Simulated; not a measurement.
LiH (rock salt), cell Li32H32, at 150 K and a fixed volume of 8.49 Å³/atom (total pressure 1.2 GPa in the classical run, on this k-sampling). Level of theory: PBE (plane waves, PAW). k-points: Γ only. The nuclei were sampled twice by Langevin dynamics: as classical particles (1.8 ps), and as quantum particles by path-integral MD with a ring of 13 beads (0.4 ps). The classical run's thermal shifts were scaled from its mean of 149 K to the target. k_BT = 12.9 meV.

With classical nuclei:

```yaml
kinetic energy of the nuclei (meV/atom): 19
potential energy above the static lattice (meV/atom): 19
pressure above the static lattice's (GPa): 0.88 ± 0.02
U_iso of H (mean-square displacement along one axis): 0.0070 Å²
U_iso of Li (mean-square displacement along one axis): 0.0069 Å²
"H-Li bond: mean and spread (Å)": 2.046, 0.119
shift of the gap at the cell's Γ point from the static lattice (meV): -69
```

Q: What do these quantities become with quantum nuclei?

A: 
| Item | Result |
|---|---|
| kinetic energy of the nuclei (meV/atom) | 55 |
| potential energy above the static lattice (meV/atom) | 53 |
| pressure above the static lattice's (GPa) | 2.11 ± 0.01 |
| U_iso of H (mean-square displacement along one axis) | 0.022 Å² |
| U_iso of Li (mean-square displacement along one axis) | 0.0099 Å² |
| H-Li bond: mean and spread (Å) | 2.056, 0.179 |
| shift of the gap at the cell's Γ point from the static lattice (meV) | -270 |
